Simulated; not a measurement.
This concerns the formation energy of Ge3N4 (Fd-3m) from the elements. Reaction: 3 Ge (diamond) + 2 N2 (gas) → Ge3N4 (Fd-3m). A negative value means that the right-hand side lies lower. The value is per atom of the solid.

Ge3N4 (Fd-3m), 14 atoms in the cell; this is a cell from a database of computed structures that this text hasn't matched to a measured one, k-point mesh 8×8×8 on the run's own vectors.
```
Ge3N4
1.0
    0.00000     4.15638     4.15638
    4.15638     0.00000     4.15638
    4.15638     4.15638     0.00000
Ge N
6 8
Direct
  0.62500   0.62500   0.62500
  0.62500   0.12500   0.62500
  0.12500   0.62500   0.62500
  0.62500   0.62500   0.12500
  0.00000   0.00000   0.00000
  0.25000   0.25000   0.25000
  0.38321   0.38321   0.85037
  0.86679   0.86679   0.86679
  0.38321   0.85037   0.38321
  0.39963   0.86679   0.86679
  0.85037   0.38321   0.38321
  0.86679   0.39963   0.86679
  0.38321   0.38321   0.38321
  0.86679   0.86679   0.39963
```

Ge (diamond, Fd-3m), 2 atoms in the cell, k-point mesh 10×10×10 on the run's own vectors. Conventional cell: a = b = c = 5.760 Å, α = β = γ = 90.00°.

An isolated N2 molecule (singlet) in a box of 11 × 11 × 13 Å.

Plane-wave PAW calculations with the program, its default PAW set, cutoff 420 eV. The structures are at rest with PBE; other levels are single points on them. HSE06 runs on coarser k-point meshes, mended by the PBE difference between the two meshes. Neutral cells; Fermi-Dirac smearing of at most 0.05 eV in the solids, energies taken to zero width. The lattices are those relaxed with PBE, so at other levels the solids can be strained, which adds to the spread. A dispersion term (D3(BJ), or D4 for r2SCAN) was computed beside these levels and is taken off wherever the name lacks it. No zero-point or thermal terms. The structures are the rest points that the relaxations reached, not proven lowest.

### Question
What value does HSE06 give?

### Answer
0.04 eV/atom, for 3 Ge (diamond) + 2 N2 (gas) → Ge3N4 (Fd-3m).

### Question
List the value at the remaining levels and say how far they part.

### Answer
```json
[
 {"Level": "PBE", "value (eV/atom)": "0.10", "less HSE06": "0.06"}
]
```

The levels span 0.06 eV/atom, from HSE06 (0.04) to PBE (0.10).
